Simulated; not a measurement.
Step 2 of the relaxation of Zn interstitial in zinc-blende BP, charge +2: positions (Å) and forces (eV/Å). Level of theory: PBE, PAW (plane waves to 420 eV). 2×2×2 shifted k-points, no spin polarisation. The relaxation began from host sites, with small random moves. Other starts of this defect can end lower.

```
65
Lattice="9.0968 0.0000 0.0000 0.0000 0.0000 -9.0968 0.0000 9.0968 0.0000" Properties=species:S:1:pos:R:3:forces:R:3 pbc="T T T"
B     -0.0044    -0.0180     0.0287   -1.2389   -1.2236    1.0647
B     -0.0447     2.3387    -2.3092   -0.4594    0.3283   -0.5134
B      2.2651     2.3324     0.0464    1.3013    0.4069    0.6006
B      2.2812    -0.0635    -2.3084    0.6301    0.4793   -0.4380
P      1.1260     3.5011    -1.1151    0.1298    1.4103   -0.5155
P      1.1335     1.1656    -3.4998   -0.2649   -0.4211   -0.4621
P      3.5033     1.1465    -1.1358    0.2219   -0.0978    0.0229
P      3.4236     3.4294    -3.4189   -0.0129    0.0751   -0.0602
B     -0.0371     4.5808     0.0202    0.3161   -0.0619    0.2987
B     -0.0041     6.8106    -2.2925   -0.4114    0.1001    0.0175
B      2.3066     6.8105     0.0121   -0.2672    0.1780   -0.0333
B      2.3208     4.5901    -2.2981   -0.6552   -0.4124    0.1512
P      1.1389     7.9063    -1.1600    0.0769   -1.3977    0.4686
P      1.1357     5.6966    -3.4203    0.1824   -0.0874   -0.0508
P      3.4201     5.6788    -1.1397    0.3429    0.2536    0.1874
P      3.4070     7.9446    -3.4332    0.5240   -0.1285    0.0013
B     -0.0363     0.0064    -4.5910    0.2231   -0.2608    0.5598
B     -0.0145     2.3196    -6.7834   -0.1393   -0.5635   -0.4229
B      2.2830     2.3059    -4.5507    0.3228   -0.0646   -0.2976
B      2.2966     0.0017    -6.8234    0.0053   -0.4537    0.4226
P      1.1319     3.4222    -5.6807    0.1960    0.3680    0.1327
P      1.1530     1.1253    -7.8806   -0.5024    0.6112    1.2825
P      3.4258     1.1390    -5.6894   -0.1695    0.1794    0.1542
P      3.4146     3.4413    -7.9386    0.2048   -0.0941    0.1054
B      0.0045     4.5680    -4.5553   -0.2306   -0.2098    0.1776
B     -0.0052     6.8213    -6.8085   -0.1193    0.0537   -0.1420
B      2.2718     6.8287    -4.5543   -0.1283   -0.0561   -0.0784
B      2.2656     4.5705    -6.8122    0.0654   -0.1158   -0.0223
P      1.1207     7.9511    -5.6838    0.2741    0.3049   -0.1482
P      1.1388     5.7067    -7.9457   -0.1379   -0.1264   -0.1217
P      3.4146     5.7016    -5.6904   -0.1017   -0.0703    0.1071
P      3.4249     7.9596    -7.9471   -0.0512   -0.1159   -0.1442
B      4.5732    -0.0191     0.0340   -0.1373    0.0062   -0.4140
B      4.5675     2.3149    -2.2905    0.0005   -0.3880   -0.0979
B      6.8127     2.2898     0.0135   -0.1138    0.0625    0.3688
B      6.7904    -0.0429    -2.2983    0.3179    0.6675    0.1992
P      5.6931     3.4162    -1.1413    0.0594    0.2507    0.0653
P      5.6809     1.1354    -3.4240   -0.0549    0.1049    0.1301
P      7.8931     1.1434    -1.1162   -1.4079   -0.2292   -0.5546
P      7.9156     3.4446    -3.4245    0.4133    0.0474   -0.3032
B      4.5572     4.5448    -0.0009   -0.1412    0.0069   -0.0077
B      4.5540     6.8151    -2.2678   -0.1935    0.1687   -0.1675
B      6.8143     6.8136    -0.0015   -0.0582    0.0457    0.0586
B      6.8214     4.5666    -2.2842   -0.2169    0.0016    0.2852
P      5.6909     7.9534    -1.1455   -0.2589   -0.2388    0.3050
P      5.6768     5.6917    -3.4194    0.1442    0.0678    0.0877
P      7.9544     5.6841    -1.1245   -0.1247    0.2847   -0.4072
P      7.9330     7.9581    -3.4235    0.4828   -0.1224   -0.0662
B      4.5503     0.0036    -4.5573   -0.1080   -0.0866    0.0989
B      4.5587     2.2707    -6.8172   -0.2296    0.1344   -0.1008
B      6.8090     2.2804    -4.5476    0.0141   -0.1106   -0.0731
B      6.8238    -0.0083    -6.8260   -0.2620    0.2335    0.2195
P      5.6795     3.4200    -5.6862    0.0297   -0.0269    0.0302
P      5.6740     1.1210    -7.9490    0.4155    0.3937    0.0477
P      7.9424     1.1350    -5.6842   -0.1258    0.4349   -0.2529
P      7.9412     3.4455    -7.9321    0.2116   -0.5002   -0.3429
B      4.5524     4.5715    -4.5575   -0.0982   -0.2149   -0.0244
B      4.5544     6.8239    -6.8175   -0.0314    0.0324   -0.0028
B      6.8151     6.8178    -4.5575   -0.0656    0.0496    0.1267
B      6.8167     4.5508    -6.8164   -0.1726    0.2289    0.1884
P      5.6876     7.9555    -5.6817   -0.0422    0.0337   -0.0892
P      5.6749     5.6798    -7.9498    0.1275    0.0963   -0.1304
P      7.9487     5.6902    -5.6791    0.1082   -0.0663   -0.1188
P      7.9193     7.9383    -7.9297    0.6191    0.0145   -0.3999
Zn     1.1021     1.1772    -1.1023    0.7722   -0.1698   -0.9618
```

The cell's energy here lies 0.50 eV above the relaxed end, reached after 5 steps.
